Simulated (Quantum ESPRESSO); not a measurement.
## Short convergence ladders for MgO (I4mm, 2 atoms in the cell)

```
MgO
1.0
    0.00000     2.09869     2.09869
    2.09869     0.00000     2.09869
    2.09869     2.09869     0.00000
Mg O
1 1
Direct
  0.01191   0.01191   0.98809
  0.50000   0.50000   0.50000
```

Base method: PBE, GBRV 1.5 ultrasoft (PBE) pseudopotentials (plane waves; Quantum ESPRESSO).

Base settings: ecutwfc = 40 Ry; ecutrho = 200 Ry; occupations = smearing; smearing = fermi-dirac; degauss = 0.00147 Ry; potentials = {Mg: mg_pbe_v1.4.uspp.F.UPF, O: o_pbe_v1.2.uspp.F.UPF}; K_POINTS = automatic 8 8 8 0 0 0; conv_thr = 1e-10 Ry.

The count of work is k-points × plane waves × bands × iterations; it is no time. Core times come from one kind of shared machine, to one figure; runs under 30 s give none.

**The cutoff for other potential files**

Level: DFT, PBE, plane waves, PSlibrary PAW (PBE, semicore) pseudopotentials.

In this ladder: pseudopotentials = {Mg: Mg.pbe-spn-kjpaw_psl.1.0.0.UPF, O: O.pbe-n-kjpaw_psl.0.1.UPF}. Moved along: ecutrho.

The second cell is the first with its lattice scaled by 0.98.

The mesh stays at the base's, so the ladder's end is converged at best in this setting alone.

Only quantities that move along the ladder and can be compared are tabulated.

| ecutwfc | free energy less the last step's (meV/atom) | energy of the compressed cell less the first (meV/atom) | pressure (GPa) | largest difference of a force vector from the last step's (eV/Å) | gap on the mesh (eV) | count of work / last | core time / last (rough) |
|---|---|---|---|---|---|---|---|
| 50 Ry | 326.84 | 59.97 | -9.45 | 0.027 | 4.739 | 0.11 | – |
| 61 Ry | 72.59 | 46.98 | 0.08 | 0.017 | 4.818 | 0.15 | – |
| 77 Ry | 15.09 | 43.99 | 6.80 | 0.004 | 4.832 | 0.21 | – |
| 94 Ry | 10.01 | 43.53 | 6.67 | 0.001 | 4.834 | 0.28 | 0.5 |
| 110 Ry | 4.84 | 43.21 | 6.71 | 0.000 | 4.836 | 0.36 | – |
| 132 Ry | 2.05 | 43.18 | 6.88 | 0.000 | 4.837 | 0.47 | 0.6 |
| 165 Ry | 0.48 | 43.15 | 6.95 | 0.000 | 4.837 | 0.65 | 0.6 |
| 220 Ry | 0.00 | 43.15 | 6.96 | 0.000 | 4.837 | 1.0 | 1 |

Coarsest ecutwfc that holds the forces within 0.005 eV/Å of the last step, with all finer ones: 77 Ry, at 0.21 of the last step's count of work; the step before is off by 0.017 eV/Å.

Coarsest ecutwfc that holds the energy of the compressed cell less the first within 1 meV/atom of the last step, with all finer ones: 77 Ry, at 0.21 of the last step's count of work; the step before is off by 3.8 meV/atom.

Coarsest ecutwfc that holds the gap on the mesh within 0.05 eV of the last step, with all finer ones: 61 Ry, at 0.15 of the last step's count of work; the step before is off by 0.098 eV.

The energy difference between the two cells stays within 1 meV/atom of the last step's from 77 Ry on, the total only from 165 Ry on: much of the error is common to both cells and cancels.

At the lowest cutoff the pressure lies 16.4 GPa under the last step's, the usual sign of Pulay stress in an incomplete plane-wave basis.

**The density cutoff**

The second cell is the first with its lattice scaled by 0.98.

The mesh stays at the base's, so the ladder's end is converged at best in this setting alone.

Only quantities that move along the ladder and can be compared are tabulated.

| ecutrho | free energy less the last step's (meV/atom) | energy of the compressed cell less the first (meV/atom) | pressure (GPa) |
|---|---|---|---|
| 80 Ry | -17.95 | 46.81 | 10.22 |
| 120 Ry | -0.13 | 43.14 | 7.03 |
| 160 Ry | 0.14 | 43.31 | 6.98 |
| 200 Ry | 0.11 | 43.31 | 7.00 |
| 240 Ry | 0.09 | 43.29 | 6.98 |
| 320 Ry | 0.03 | 43.34 | 6.99 |
| 400 Ry | 0.01 | 43.33 | 6.99 |
| 480 Ry | -0.01 | 43.32 | 7.00 |
| 640 Ry | 0.00 | 43.32 | 6.99 |

Coarsest ecutrho that holds the energy of the compressed cell less the first within 1 meV/atom of the last step, with all finer ones: 120 Ry; the step before is off by 3.5 meV/atom.

Coarsest ecutrho that holds the free energy within 5 meV/atom of the last step, with all finer ones: 120 Ry; the step before is off by 18 meV/atom.

Coarsest ecutrho that holds the pressure within 0.05 GPa of the last step, with all finer ones: 120 Ry; the step before is off by 3.2 GPa.

On the base run: the starting cell has typed, rounded lattice constants, without a prior relaxation at this level. Its lattice was rescaled by up to half a per cent. One atom was moved a little off its site on purpose. In the base run, with a pressure of about 7 GPa the cell is away from its equilibrium volume at this level.
